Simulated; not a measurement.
Start from BePd in the CsCl type structure (space group Pm-3m, No. 221; a = 2.798 Å; relaxed with 0.1 eV smearing). Axes: x, y, z lie along the cube axes.

Level of theory: PBEsol (plane waves to 420 eV, PAW, without spin-orbit coupling).

For the base:

```
Item                            Result
-----------------------------  -------
Shortest interatomic distance  2.423 Å
```

Now apply this change: the cell is stretched by 1.95 % along y with no lateral relaxation, atoms relaxed at fixed cell.

Task: Predict the new energy relative to the base, stress and shortest interatomic distance.

Result: The energy rises by 2.6 meV/atom; the stress (xx, yy, zz, yz, xz, xy; compression positive) comes out as (-3.3, -3.8, -3.3, 0.0, 0.0, 0.0) GPa; the shortest interatomic distance rises by 0.016 Å, from 2.423 Å to 2.439 Å.

The cells carry an imposed strain or load. Whether these cells are dynamically stable was not tested. All final runs are without spin polarisation.

The program is an electronic-structure code.
